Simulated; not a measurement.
## Mg3Sb2: alloy series

Consider Mg3Sb2 (space group P-3m1, No. 164).

```xyz
5
Lattice="4.5959 0.0000 0.0000 -2.2980 3.9802 0.0000 0.0000 0.0000 7.2716" Properties=species:S:1:pos:R:3 pbc="T T T"
Sb     0.0000     2.6535     1.6419
Sb     2.2980     1.3267     5.6296
Mg     0.0000     0.0000     0.0000
Mg     0.0000     2.6535     4.5983
Mg     2.2980     1.3267     2.6733
```

The other end (x = 1) is Mg₃Te₂ (space group P-3m1, No. 164; a hypothetical phase, not in the database extracts checked): 38.08 Å³/atom, gap 0.58 eV; this end may not be an ambient phase.

Te replaces a fraction x of Sb; each row is one arrangement (x, atoms in the cell, starting space group or random), fully relaxed.

The values are results of PBE, PAW, 420 eV (no spin-orbit coupling), not measurements.

Notes on the quantities. mixing energy: to 0.01 eV only: unlike meshes or grids; against an end that may be hypothetical.

```tsv
variant	mixing energy	shortest interatomic distance
base	–	2.847 Å
x(Te) = 0.25, 10 atoms, Cm	-0.02 eV/atom	2.839 Å
x(Te) = 0.5, 10 atoms, P-3m1	+0.01 eV/atom	2.845 Å
x(Te) = 0.75, 10 atoms, P3m1	+0.01 eV/atom	2.829 Å
```

Each cell is one ordered arrangement of few atoms, which overstates ordering effects compared with a random alloy. With Sb and Te present, leaving out spin-orbit coupling can change the band edges. Whether these cells are dynamically stable was not tested. The final runs are not spin-polarised. An odd electron count without spin: Mg6Sb3Te and Mg6SbTe3. Mg3Te2 changed shape or symmetry markedly on relaxing and may have left the parent's structure type. The zero or small gap of Mg3Sb2 can change with the level of theory.
